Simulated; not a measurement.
Start from NaCl in the rock salt structure (space group Fm-3m, No. 225; a = 5.6015 Å). Axes: x, y, z lie along the cube axes.

Calculations: plane-wave PAW DFT at the PBEsol level (unnamed code 420 eV), no spin-orbit coupling.

The change: the cell is compressed by 1.00 % along z with no lateral relaxation; the atoms relax in the strained cell.

### Question
Predict the stress tensor and what it implies for the stiffness.

### Answer
Stress of the strained cell less that of the base (GPa, compression positive):
```
   0.12    0.00    0.00
   0.00    0.12    0.00
   0.00    0.00    0.59
```

Then −Δσ_ii/ε with ε = -0.0100 gives relaxed-ion elastic constants: C33 ≈ 59 GPa.

Stability against distortions was not tested.
